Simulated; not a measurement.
# Al₄C₃ (R-3m, No. 166)

Calculation: PBE-D4 (plane waves, PAW).

Run with plane-wave cutoff 500 eV, scalar-relativistic PAW data made under PBE.

Cell: relaxed at this level.

```
Quantity                    Value
------------------  -------------
volume per atom     11.38 Å³/atom
lattice constant a        3.328 Å
c axis length            24.908 Å
```

Computed values are for the static lattice.

The result took about 70 core-seconds (a rough figure).
